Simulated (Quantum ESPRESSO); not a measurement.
Troubleshooting Quantum ESPRESSO: a failed run on LiMg₆Bi (Amm2, 8 atoms in the cell). The aim is a self-consistent single point with DFT, PBEsol, plane waves, SSSP 1.1.2 efficiency (PBE) pseudopotentials.

Cell that was meant: a = 5.1176 Å, b = 6.4617 Å, c = 6.4617 Å, α = 60.29°, β = 90.00°, γ = 90.00°.

Part of the input:

```fortran
   calculation = 'scf',
   prefix = 'run',
   outdir = './work',
   pseudo_dir = './pseudo',
   tprnfor = .true.,
   tstress = .true.,
/
```

The program printed (abridged):

```
 %%%%%%%%%%%%%%%%%%%%%%%%%%%%%%%%%%%%%%%%%%%%%%%%%%%%%%%%%%%%%%%%%%%%%%%%%%%%%%
     Error in routine readpp (1):
     file ./pseudo/li_pbe_v1.4.uspp.F.UPF not found
 %%%%%%%%%%%%%%%%%%%%%%%%%%%%%%%%%%%%%%%%%%%%%%%%%%%%%%%%%%%%%%%%%%%%%%%%%%%%%%

     stopping ...
```

Q: From the messages shown, name the fault and mend the input.

A: The fault is a wrong folder for the potentials. The files are not in the folder that the input names. To fix it, correct the folder. The program stopped before any SCF iteration.

An input that runs soundly differs in these lines (not the only fix; some lines may just follow from the change or write a value another way):
```diff
-   pseudo_dir = './pseudo',
+   pseudo_dir = './',
```

With that input, the run converged in 12 iterations: free energy E − TS -5384.6100 eV; Fermi level (on the code's own zero) 4.75 eV; pressure -0.90 GPa; largest force (vector length) 0.054 eV/Å (DFT, PBEsol, plane waves, SSSP 1.1.2 efficiency (PBE) pseudopotentials).

On the sound input: the starting cell comes from a database of computed structures (which also holds hypothetical and non-ambient phases and stackings), without a prior relaxation at this level.
